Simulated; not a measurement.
# Pulling apart rock-salt PbTe on a (110) plane

A periodic column of 12 atoms of rock-salt PbTe on a (110) plane, 13.9 Å high with a cross-section of 30.53 Å², is opened rigidly by δ between two planes (PbTe and PbTe) that lie 2.32 Å apart in the crystal; no atom relaxes. E is the energy per area over the closed crystal. It reaches 0.80 J/m² at δ = 3.5 Å and 0.825 J/m² at 7 Å, which is taken as W, the work of separation into unrelaxed faces. Rose's binding relation, made for metals, has E = W·[1 - (1 + t)·exp(-t)] with t = δ/λ, so each row gives a t, and t should be a line through zero in δ. At large t a small error in W moves t much: 1 % in W is about 0.05 at t = 3. Computed with PBE (plane waves to 420 eV, PAW). All rows share a 6×4×2 k mesh and Fermi-Dirac smearing of 0.05 eV (energies taken to zero smearing), without spin polarisation or spin-orbit coupling.

```csv
δ (Å),t,E (J/m²)
0.30,0.49,0.071
0.45,0.73,0.137
0.60,0.98,0.212
0.80,1.31,0.312
1.00,1.65,0.406
1.70,?,?
```

Q: Fit t against δ with a straight line, and predict the withheld value at δ = 1.70.

A: With u = δ - 0.63, the rows have u = -0.33000, -0.18000, -0.03000, 0.17000, 0.37000. Means: u 0, t 1.032. About the means, the sum of products is 0.51070 and the sum of squares of u is 0.30800; the slope is their ratio. Least squares gives t = 1.032 + 1.658·u. Residuals (row less fit): 0.005, -0.004, -0.002, -0.004, 0.005; standard error 0.005 (degrees of freedom: 3). The slope gives λ = 0.60 Å, and the line's value at δ = 0 is -0.01, where the relation has zero. The relation's largest opening stress is W/(e·λ) = 0.825/(2.718 × 0.60) × 10 = 5 GPa; the steepest step between computed openings has 5 GPa. At the withheld row, u = 1.07000, so t = 1.032 + 1.658 × 1.07000 = 2.806. The calculation gives 2.84, 0.034 above the prediction (1.4 % of the range of t in the table). The row lies outside the fitted rows, so this is an extrapolation.

 Openings of 0.15, 1.3, 2.2 and 2.8 Å were run too and aren't shown. Only series are tabulated where E rises all the way to W of 0.6 J/m² or more and the shown t lie near a line through zero, so the table doesn't show how often the relation holds.

In energy, the predicted t means E = 0.825 × [1 - (1 + 2.81)·exp(-2.81)] = 0.64 J/m², against 0.64 J/m² from the run.

Each row is one calculation, so residuals can be the form's limits or numerical noise.
